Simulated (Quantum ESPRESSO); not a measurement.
A self-consistent single point of In₂Ni₆C (P4/mmm, 9 atoms in the cell) with Quantum ESPRESSO.

Level of theory: LDA (PZ), GBRV 1.5 ultrasoft (LDA) pseudopotentials (plane waves; Quantum ESPRESSO).

```yaml
crystal:
  lattice:
    - [3.83679, 0.00000, 0.00000]
    - [0.00000, 3.83679, 0.00000]
    - [0.00000, 0.00000, 7.50577]
  atoms:
    - { symbol: In, position: [0.00000, 0.00000, 0.73882] }
    - { symbol: In, position: [0.00000, 0.00000, 0.26118] }
    - { symbol: Ni, position: [0.50000, 0.50000, 0.74672] }
    - { symbol: Ni, position: [0.50000, 0.50000, 0.25328] }
    - { symbol: Ni, position: [0.50000, 0.00000, 0.00000] }
    - { symbol: Ni, position: [0.00000, 0.50000, 0.00000] }
    - { symbol: Ni, position: [0.50000, 0.00000, 0.50000] }
    - { symbol: Ni, position: [0.00000, 0.50000, 0.50000] }
    - { symbol: C, position: [0.50000, 0.50000, 0.00000] }
```

Reference input (self-consistent single point, DFT, LDA (PZ), plane waves, GBRV 1.5 ultrasoft (LDA) pseudopotentials): ecutwfc = 50 Ry; ecutrho = 400 Ry; occupations = smearing; smearing = cold; degauss = 0.0099958 Ry; potentials = {In: in_lda_v1.4.uspp.F.UPF, Ni: ni_lda_v1.4.uspp.F.UPF, C: c_lda_v1.2.uspp.F.UPF}; K_POINTS = automatic 5 5 3 0 0 0; conv_thr = 1e-09 Ry; mixing_beta = 0.4. This run's input differs from it in these lines:

```diff
@@ -16,5 +16,3 @@
  ecutrho = 400
- occupations = 'smearing'
- smearing = 'cold'
- degauss = 0.0099958
+ occupations = 'tetrahedra_opt'
 /
```

The program printed (abridged):

```
     Self-consistent Calculation

     iteration #  1     ecut=    50.00 Ry     beta= 0.40

     total energy              =   -2232.07855315 Ry
     estimated scf accuracy    <     282.23990593 Ry

     iteration #  2     ecut=    50.00 Ry     beta= 0.40

     total energy              =   -2305.05396197 Ry
     estimated scf accuracy    <     212.05499084 Ry

     iteration #  3     ecut=    50.00 Ry     beta= 0.40

     total energy              =   -2333.75014412 Ry
     estimated scf accuracy    <      25.09482983 Ry

   [... 13 blocks of this kind left out ...]

     iteration # 17     ecut=    50.00 Ry     beta= 0.40

     total energy              =   -2337.01067265 Ry
     estimated scf accuracy    <          5.5E-09 Ry

     iteration # 18     ecut=    50.00 Ry     beta= 0.40
     End of self-consistent calculation

   [... 8 lines left out ...]

   [... 8 lines left out ...]

     the Fermi energy is    15.9838 ev

!    total energy              =   -2337.01067265 Ry
     estimated scf accuracy    <          3.9E-10 Ry

     convergence has been achieved in  18 iterations

     Forces acting on atoms (cartesian axes, Ry/au):

     atom    1 type  1   force =     0.00000000    0.00000000   -0.00294710
     atom    2 type  1   force =     0.00000000    0.00000000    0.00294710
     atom    3 type  2   force =     0.00000000    0.00000000    0.01222791
     atom    4 type  2   force =     0.00000000    0.00000000   -0.01222791
     atom    5 type  2   force =     0.00000000    0.00000000    0.00000000
     atom    6 type  2   force =     0.00000000    0.00000000    0.00000000
   [... lines left out ...]

     Total force =     0.017788     Total SCF correction =     0.000142

          total   stress  (Ry/bohr**3)                   (kbar)     P=     -130.85
  -0.00087850   0.00000000   0.00000000         -129.23        0.00        0.00
   0.00000000  -0.00087850   0.00000000            0.00     -129.23        0.00
   0.00000000   0.00000000  -0.00091140            0.00        0.00     -134.07

   JOB DONE.
```

The run converged in 18 iterations. Against the reference run the free energy rises by 3.5 meV/atom, the pressure stays near -13.08 GPa while the zz stress (positive for compression) goes from -13.78 to -13.41 GPa and the largest force goes from 0.297 to 0.314 eV/Å. On the coarse 5×5×3 k-mesh the two ways of filling the bands of a metal need not agree, and the reference's free energy also holds a smearing term that tetrahedra lack, so these shifts aren't converged effects. Quantum ESPRESSO also warns that forces and stress aren't recommended with tetrahedra.

The starting cell comes from a database of computed structures (which also holds hypothetical and non-ambient phases and stackings), without a prior relaxation at this level. Spin polarisation is off. With a pressure of about -13 GPa the cell is away from its equilibrium volume at this level.

Cost on one core of a shared machine: roughly 4 min.
